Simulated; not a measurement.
Starting structure for the (000-1) surface of 4H silicon carbide, C-terminated, ideal C-terminated 1x1 (bottom of the slab: 1 H on 1 bottom site).

```yaml
crystal:
  lattice:
    - [3.09409, 0.00000, 0.00000]
    - [-1.54704, 2.67956, 0.00000]
    - [0.00000, 0.00000, 26.00000]
  atoms:
    - { symbol: Si, position: [0.66667, 0.33333, 0.37030] }
    - { symbol: C, position: [0.00000, 0.00000, 0.39469] }
    - { symbol: Si, position: [0.00000, 0.00000, 0.46771] }
    - { symbol: C, position: [0.33333, 0.66667, 0.49183] }
    - { symbol: Si, position: [0.33333, 0.66667, 0.56509] }
    - { symbol: C, position: [0.00000, 0.00000, 0.58948] }
    - { symbol: Si, position: [0.00000, 0.00000, 0.66251] }
    - { symbol: C, position: [0.66667, 0.33333, 0.68663] }
    - { symbol: H, position: [0.66667, 0.33333, 0.31337] }
```

The numbers are results of PBE (plane waves to 420 eV, PAW), not measurements.

Slab: 9 atoms, 9.7 Å thick at the start with caps and adatoms (thin: gaps and levels are the slab's own); k 10x10x1, smearing 0.025 eV, dipole-corrected; 2 atoms held, the rest relaxed; held to the start's symmetry, so lower structures may exist; spin-polarised, no spin-orbit, no U. Held atoms (counted from 1): 1, 2.

**Question.** Which atoms move most when this structure relaxes, how far, and what energy is gained?

**Answer.** the energy falls by 0.26 eV. In PBE it is, or lies within 0.01 eV a 1x1 cell of, the lowest of the 2 structures of its composition computed so far; subsurface sites and larger cells were not tried. Moves over a fifth of the largest (Å, atoms counted from 1):

```tsv
atom	Δx	Δy	Δz
C8	0.00	0.00	-0.17
Si7	0.00	0.00	0.04
```

Path of the relaxation:

```csv
step,E − E_final (eV)
1,0.257
2,0.037
3,0.002
4,0.001
5,0.000
6,0.000
```
